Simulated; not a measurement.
# Response to strain in ZnSiP2

The reference is ZnSiP2 in the chalcopyrite structure (space group I-42d, No. 122; a = 5.3531 Å, c = 10.4452 Å).

Strains are applied to the cell and any free atomic positions relax.

The values are results of Kohn–Sham DFT with the PBEsol functional, run with PAW and 420 eV plane waves, no spin-orbit coupling, not measurements.

Notes on the quantities. energy relative to the base: free energy F.

| isotropic strain (%) | energy relative to the base (meV/atom) |
|---|---|
| -3 | 48.7 |
| -2.25 | 26.7 |
| -1.5 | 11.5 |
| -0.75 | ? |
| 0 | 0.0 |

Question: Fit ΔE = Aε² + Bε³ (ε in %) to the rows shown and predict the withheld row.

Answer: Least squares on the printed values gives A = 4.84 and B = -0.19 meV/atom (largest residual 0.0 meV/atom); this predicts 2.8 meV/atom, and the run gives 2.8 meV/atom, in agreement.

No phonon test of stability was made.
